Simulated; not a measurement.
Take IrO2 in the rutile structure (space group P4_2/mnm, No. 136; a = 4.529 Å, c = 3.180 Å) as the base. Axes: x, y, z lie along a, b, c of the conventional cell.

One thing is altered: the symmetric strain tensor [0.0011 -0.0057 0.0066; -0.0057 -0.0016 0.0011; 0.0066 0.0011 -0.0094], atoms relaxed at fixed cell.

Levels (PAW): PBE (420 eV, no spin-orbit coupling); r2SCAN (500 eV, without spin-orbit coupling).

The geometry is relaxed with PBE.

| Quantity | Result |
|---|---|
| PBE pressure | 3.3 GPa |

Problem. How does going to r2SCAN change the pressure?

Solution. The pressure falls by 6.8 GPa (3.3 GPa → -3.5 GPa).

Single points use the geometry relaxed with PBE. Their cutoffs differ, which shifts pressures a little. No phonon test of stability was made. No Hubbard U is applied, and correlation can decide whether such a compound is a metal. The final runs are not spin-polarised.
